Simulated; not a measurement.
**The (111) surface of silicon, OH on every dangling bond (bottom of the slab: built like the top, H on every dangling bond, free)**

Level of theory: PBE (plane waves to 420 eV, PAW).

Slab: 11 atoms, 14.0 Å thick at the start with caps and adatoms (thin: gaps and levels are the slab's own); k 9x9x1, smearing 0.025 eV, dipole-corrected; 2 atoms held, the rest relaxed; no symmetry held; no spin, no spin-orbit, no U. It is one candidate, not shown to be the stable structure of the face.

```
Quantity                                                                 Value
-----------------------------------------------  -----------------------------
gap of the slab on its k-mesh                                          0.84 eV
highest filled level below the top vacuum level                        4.34 eV
energy released by relaxation                                          0.13 eV
cost                                             around 6 core-minutes (rough)
```
